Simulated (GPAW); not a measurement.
**Several settings converged on Ru (P-3m1, 2 atoms in the cell)**

```
CELL_PARAMETERS angstrom
      1.35093    -2.33989     0.00000
      1.35093     2.33989     0.00000
      0.00000     0.00000     4.26716
ATOMIC_POSITIONS crystal
  Ru 0.33333 0.66667 0.26172
  Ru 0.66667 0.33333 0.75000
```

Base method: PBE, GPAW PAW datasets PBE (gpaw-data 1.0.1) (plane waves; GPAW).

Base settings: mode = pw; ecut = 550 eV; xc = PBE; kpts = 7 7 4; mesh shift (steps) = 0 0 0; occupations.name = fermi-dirac; occupations.width = 0.1 eV; nbands = -6; convergence.density = 1e-05 e/electron; symmetry.symmorphic = false.

The count of work is k-points × plane waves × bands × iterations; it is no time. Core times come from one kind of shared machine, to one figure; runs under 30 s give none.

**The k-point mesh at a smearing width of 0.02 eV**

In this ladder: occupations.width = 0.02 eV.

Only quantities that move along the ladder and can be compared are tabulated.

```csv
kpts,free energy less the last step's (meV/atom),pressure (GPa),largest difference of a force vector from the last step's (eV/Å),count of work / last,core time / last (rough)
5 5 3,-7.78,5.01,0.113,0.011,–
6 6 3,37.82,6.69,0.003,0.016,–
7 7 4,29.74,6.36,0.127,0.031,–
10 10 6,7.95,6.02,0.066,0.060,0.09
15 15 9,-2.57,5.88,0.047,0.18,0.1
22 22 13,-2.27,5.85,0.022,0.47,0.6
27 27 15,0.00,5.92,0.000,1.0,1
```

Coarsest kpts that holds the forces within 0.02 eV/Å: not settled: the last two steps still differ by 0.022 eV/Å, over half the tolerance, so the ladder does not show it.

State of the free energy at the end of the ladder: still drifting one way, by 2.6 meV/atom over the last two steps, so the last step is no safe reference.

Coarsest kpts that holds the pressure within 0.2 GPa of the last step, with all finer ones: 10 10 6, at 0.060 of the last step's count of work and about 0.09 of the last step's time; the step before is off by 0.43 GPa.

**The width of Fermi-Dirac smearing**

In this ladder: kpts = 12 12 7.

Narrow widths need finer meshes than wide ones, so the last steps can hold mesh noise.

Only quantities that move along the ladder and can be compared are tabulated; pressure and forces are left out, as mesh noise rules them at narrow widths.

```tsv
occupations.width	free energy less the last step's (meV/atom)	energy extrapolated to zero width less the last step's (meV/atom)
1 eV	-1672.27	4.56
0.5 eV	-376.90	36.88
0.3 eV	-114.21	11.54
0.1 eV	0.00	0.00
```

Widest occupations.width that holds the free energy within 5 meV/atom: not settled: the last two steps still differ by 110 meV/atom, over half the tolerance, so the ladder does not show it.

Widest occupations.width that holds the energy extrapolated to zero width within 2 meV/atom: not settled: the last two steps still differ by 12 meV/atom, over half the tolerance, so the ladder does not show it.

The extrapolation to zero width removes most of the smearing's effect on the energy.

**The setting conv density**

Moved along: convergence.energy, convergence.eigenstates.

The mesh stays at the base's, so the ladder's end is converged at best in this setting alone.

Only quantities that move along the ladder and can be compared are tabulated.

| convergence.density | free energy less the last step's (meV/atom) | pressure (GPa) | largest difference of a force vector from the last step's (eV/Å) |
|---|---|---|---|
| 0.01 e/electron | -1.35 | 13.01 | 0.012 |
| 0.001 e/electron | 0.00 | 6.57 | 0.007 |
| 0.0001 e/electron | 0.00 | 6.72 | 0.004 |
| 1e-05 e/electron | 0.00 | 6.67 | 0.000 |
| 1e-06 e/electron | 0.00 | 6.68 | 0.000 |
| 1e-07 e/electron | 0.00 | 6.68 | 0.000 |

Coarsest convergence.density that holds the pressure within 1 GPa of the last step, with all finer ones: 0.001 e/electron; the step before is off by 6.3 GPa.

Coarsest convergence.density that holds the free energy within 0.5 meV/atom of the last step, with all finer ones: 0.001 e/electron; the step before is off by 1.4 meV/atom.

Coarsest convergence.density that holds the forces within 0.005 eV/Å of the last step, with all finer ones: 0.0001 e/electron; the step before is off by 0.007 eV/Å.

On the base run: the starting cell has typed, rounded lattice constants, without a prior relaxation at this level. Its lattice was rescaled by up to half a per cent. One atom was moved a little off its site on purpose. Spin polarisation is off. In the base run, with a pressure of about 7 GPa the cell is away from its equilibrium volume at this level. Without a gap this mesh is coarse (it stands for a supercell whose shortest vector is 17 Å).

Left out of this page: 2 runs of the series outside the window shown, repeating another row's setting, or not comparable.
